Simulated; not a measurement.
An input (PBE (PAW; 420 eV plane waves; spin-orbit coupling left out)):

Input:
```yaml
crystal:
  lattice:
    - [1.4307812816, 0.8260619581, 9.3650916203]
    - [-1.4307812816, 0.8260619581, 9.3650916203]
    - [0, -1.6521239161, 9.3650916203]
  atoms:
    - { symbol: N, position: [0.9389534591, 0.9389534591, 0.9389534591] }
    - { symbol: N, position: [0.1781075678, 0.1781075678, 0.1781075678] }
    - { symbol: N, position: [0.4383394633, 0.4383394633, 0.4383394633] }
    - { symbol: N, position: [0.6983797679, 0.6983797679, 0.6983797679] }
    - { symbol: Al, position: [0.005236277, 0.005236277, 0.005236277] }
    - { symbol: Al, position: [0.2454615941, 0.2454615941, 0.2454615941] }
    - { symbol: B, position: [0.4929326222, 0.4929326222, 0.4929326222] }
    - { symbol: B, position: [0.7525892486, 0.7525892486, 0.7525892486] }
basis: { ecutwfc: 420, ecutrho_ratio: 4, xc_grid: 2, fft_grid_basis: typed }
kpoints: { mp_grid: { grid: [13, 13, 13] } }
hamiltonian:
  xc: pbe
  dispersion: none
  pseudopotentials: { kind: paw }
scf: { occupations: { method: fermi_dirac, width: 0.05 }, convergence: { dr2_threshold: 0.0000000008 } }
output: { forces: true, stress: true }
checkpoint: { write: state.ck, write_every: 1000 }
```

**Question.** Which set-up lines will the program print for symmetry, k-points, plane waves at Γ and bands?

**Answer.** Space group R3m (ITA 160) with 6 operations, k-points 231 of 2197, 1309 plane waves at Γ, 24 bands.

These are small ordered cells, not random alloys; other orderings at the same x differ. Relaxations keep the symmetry of their start, so a distortion to a lower symmetry or another phase is not found.
